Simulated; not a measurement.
Point defect Si vacancy + C vacancy in 3C silicon carbide

The numbers are results of PBE, PAW (plane waves to 420 eV), not measurements. Cell: 64 sites, 2×2×2; final energies on a 2×2×2 shifted mesh. Sites at the start: the Si site; C 1.90 Å away. Charged cells carry a point-charge image correction with potential alignment at far atoms. Dielectric constants: PBE linear response of the host. Host gap at this level: 1.37 eV. These values are not converged in cell size to better than tenths of an eV. PBE underestimates the host's gap, which shifts levels and can delocalise carriers. Spin–orbit coupling is left out. Each state is the lowest found from its start.

Formation energies E_f are given with the Fermi level at the valence-band maximum. Chemical conditions: C-rich (Δμ(C) = 0.00 eV, Δμ(Si) = -0.41 eV; only phases computed here count, gases as isolated molecules at 0 K); Si-rich (Δμ(C) = -0.41 eV, Δμ(Si) = 0.00 eV; only phases computed here count, gases as isolated molecules at 0 K). Reference phases: C: graphite, Si: silicon.

```tsv
charge	moment (μB)	largest move off a lattice site (Å)	image correction with alignment (eV)	E_f, C-rich (eV)	E_f, Si-rich (eV)	above the lowest spin state (eV)
+2†	not spin-polarised	0.20	-0.40	–	–	0.00
+1†	fractional	0.18	-0.34	–	–	0.00
0	2.0	0.14	0.00	7.32	7.32	0.00
0†	not spin-polarised	0.14	0.00	7.49	7.49	0.17
−1†	1.0	0.12	0.68	–	–	0.00
−1†	1.0	0.12	0.68	–	–	0.00
−2†	not spin-polarised	0.11	1.71	–	–	0.00
```

† Not settled in this cell, so no level is given: charge +2: no spin-polarised start tried, a large or scattered potential alignment, level within 0.1 eV of a band edge or past it; charge +1: fractional moment, a large or scattered potential alignment; charge −1: a level filled in part, level within 0.1 eV of a band edge or past it; charge −2: no spin-polarised start tried, level within 0.1 eV of a band edge or past it.

The neutral row marked † is a run without spin polarisation, which doesn't describe an open-shell singlet, so its 0.17 eV isn't a singlet–triplet gap.

Starting moments that weren't kept: charge −1 began with 3 μB and ended with 1.0.

Flagged in the runs: a strain field that reaches the edge of the cell.

All states together cost around 60 core-minutes (rough).
